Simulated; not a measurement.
## Unnamed-code run on BeSe (F-43m, 2 atoms in the cell): self-consistent single point

Method: PBE, PAW files (plane waves; the unnamed code).

Input as run:

Unnamed-code input:
```yaml
# BeSe
crystal:
  lattice:
    - [0.000000, 2.598699, 2.598699]
    - [2.598699, 0.000000, 2.598699]
    - [2.598699, 2.598699, 0.000000]
  atoms:
    - { symbol: Be, position: [0.000000, 0.000000, 0.000000] }
    - { symbol: Se, position: [0.250000, 0.250000, 0.250000] }
kpoints:
  mp_grid: { grid: [11, 11, 11] }
hamiltonian:
  xc: pbe
  pseudopotentials: { paw: { folder: ./paw }, kind: paw }
scf:
  occupations: { method: fixed }
output:
  forces: true
  eigenvalues: true
  stress: true
```

Output (repeated stretches shortened):

```
WARN basis.ecutwfc = 420 eV, the default
WARN dft: RAYON_NUM_THREADS=1 ignored (pool sized by the plan → 1); use --threads N
Pseudopotentials: kind: paw
Pseudopotential: Be, paw, valence charge 2
Pseudopotential: Se, paw, valence charge 16
Crystal: 2 atoms, lattice volume = 35.099 Å³
Basis set: ecut = 420 eV, 701 PW (Γ), exchange–correlation on 50×50×50 points (8 copies of the dense FFT grid, shifted against one another)
Bands: 13, of which v1, the nominal top of the filled ones, is band 9 counted from 1 (8 counted from 0)
Symmetry: 24 space group operations
Space group: F-43m (ITA 216), of the structure as read, at distance tolerance 3.3e-5 Å
k-points: 56 of 1331 (time reversal used)
Initial density: superposition of atomic densities (chi_scale 0.1, normalization cell, long waves kept (reshape's long-wave potential 0.00 eV rms))
Initial wavefunctions: pseudopotential atomic-orbital guess
Eigensolver: davidson
Functional: x = pbe(κ = 0.804, μ = 0.2195149727645171), c = pbe(β = 0.06672455060314922)
SCF iter   1: F=—  HF=-5563.536483 eV  |F-HF|=—  |Δ(HF+E_count)|=         —  Δρ=3.61e-2  dr2=4.17e-1  ethr=3.10e-3  ⟨swp⟩=4.9  Hψ=3780  notcnv=0  defer=95
all-band conjugate gradients solve this SCF's bands
preconditioner: auto → none
SCF iter   2: F=—  HF=-5563.451484 eV  |F-HF|=—  |Δ(HF+E_count)|=   8.50e-2  Δρ=1.61e-2  dr2=6.73e-2  ethr=2.31e-3  ⟨swp⟩=2.0  Hψ=1300  notcnv=0  defer=99
SCF iter   3: F=—  HF=-5563.446230 eV  |F-HF|=—  |Δ(HF+E_count)|=   5.25e-3  Δρ=2.05e-3  dr2=1.33e-3  ethr=3.74e-4  ⟨swp⟩=2.9  Hψ=1055  notcnv=0  defer=104
SCF iter   4: F=—  HF=-5563.446021 eV  |F-HF|=—  |Δ(HF+E_count)|=   2.09e-4  Δρ=9.25e-4  dr2=1.59e-4  ethr=7.38e-6  ⟨swp⟩=2.0  Hψ=1351  notcnv=0  defer=105
SCF iter   5: F=—  HF=-5563.446039 eV  |F-HF|=—  |Δ(HF+E_count)|=   1.73e-5  Δρ=1.84e-4  dr2=6.47e-6  ethr=8.84e-7  ⟨swp⟩=2.5  Hψ=1178  notcnv=0  defer=105
SCF iter   6: F=—  HF=-5563.446063 eV  |F-HF|=—  |Δ(HF+E_count)|=   2.40e-5  Δρ=2.19e-5  dr2=1.22e-7  ethr=3.60e-8  ⟨swp⟩=2.0  Hψ=1204  notcnv=0
SCF iter   7: F=-5563.446063 eV  HF=-5563.446063 eV  |F-HF|=5.00e-9  |Δ(HF+E_count)|=   1.53e-7  Δρ=3.87e-6  dr2=3.88e-9  ethr=5.56e-10  ⟨swp⟩=6.0  Hψ=3817  notcnv=0
SCF 1 converged in 7 iterations: F = -5563.446063 eV  dr2 = 3.88e-9
SCF converged after 7 iterations
Free energy (F): -5563.446063 eV
Harris-Foulkes:  -5563.446063 eV  (|F-HF|=5.00e-9)
Internal energy: -5563.446063 eV  (E = F + TS)
E sigma→0 (E₀):  -5563.446063 eV
Fermi energy:    6.286245 eV
--- Per-component energies (eV) ---
  E_band       = -394.544308
  E_kinetic    = 130.864607
  E_local      = -2779.384949  (includes V_loc(G=0)·N_el)
  E_nonlocal   = -350.930292
  E_hartree    = 1452.623660
  E_xc         = -105.387802
  E_vxc        = -110.960525  (∫ρ·V_xc dr)
  E_paw        = -2188.797253  (= ΣΔE_a)
  E_vpaw       = -189.378698  (= ΣTr[D̂ρ^β])
  E_aug_tail   = -0.000327  (compensation charges beyond the density's cutoff)
  E_ewald      = -1722.433705
  E_smearing   = -0.000000  (= −TS)
  E_closure    = 0.000000  (closes the sum)
  Σ components = -5563.446063   (vs F -5563.446063, Δ=0.00e0)
--- Forces (eV/Å), atoms counted from 1 ---
  atom   1  Be     0.00000000    -0.00000000     0.00000000
  atom   2  Se    -0.00000000    -0.00000000    -0.00000000
  max |Σ_I F_I| component: 3.24e-16 eV/Å
--- Stress (GPa, compression-positive) ---
       -0.839929       0.000000      -0.000000
       -0.000000      -0.839929       0.000000
       -0.000000       0.000000      -0.839929
  P = ⅓ Tr σ = -0.8399 GPa (-8.399 kbar)
  The stress holds the Pulay correction. Without it, at fixed plane waves, as pw.x and ABINIT print it: P = -0.8529 GPa
--- Band table (eV; the first three rows and the last of 56) ---
  k-point 0: bands = ["-40.3563", "-40.3563", "-40.3563", "-40.3510", "-40.3510", "-7.3168", "6.2862", "6.2862", "6.2862", "10.4264", "11.3117", "11.3117", "11.3117"]
  k-point 1: bands = ["-40.3563", "-40.3563", "-40.3563", "-40.3510", "-40.3510", "-7.2387", "5.5285", "6.1746", "6.1746", "10.6977", "11.5008", "11.5008", "11.8110"]
  k-point 2: bands = ["-40.3562", "-40.3561", "-40.3561", "-40.3509", "-40.3509", "-7.0157", "4.0825", "5.9109", "5.9109", "10.7332", "11.9161", "11.9161", "13.2529"]
  k-point 55: bands = ["-40.3558", "-40.3556", "-40.3549", "-40.3511", "-40.3506", "-5.6080", "1.9632", "2.5417", "3.4079", "11.8928", "13.4018", "13.9424", "14.4829"]
```

The run converged in 7 iterations.

The starting cell comes from a database of computed structures (which also holds hypothetical and non-ambient phases and stackings), without a prior relaxation at this level. Its lattice was rescaled by a random factor within 2.5 % of one. The unnamed code's pressure includes its estimate of the finite-basis (Pulay) stress.
